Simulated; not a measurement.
For 1T (CdI2-type) MgBr₂, r²SCAN (PAW) gives:

```
Quantity                         Result
------------------------------  -------
equilibrium lattice constant a  3.852 Å
lattice parameter c             6.531 Å
```

**Question.** What does HSE06-D3(BJ) (plane waves, PAW) give for the same quantities?

**Answer.** 
- lattice constant a: 3.788 Å (shrinks by 1.7 %)
- lattice parameter c: 6.148 Å (shrinks by 5.9 %)

Changes are worked out from the printed values.

Unless a cell is named, each level is at its own relaxed cell (r²SCAN 27.98, HSE06-D3(BJ) 25.47 Å³/atom).

Caveats: the cell comes from a level without a dispersion term, which matters for the spacing of layers, chains or molecules (r²SCAN). The program's density-functional and Hartree–Fock values are scalar-relativistic unless marked +SOC, with PAW data made under PBE.
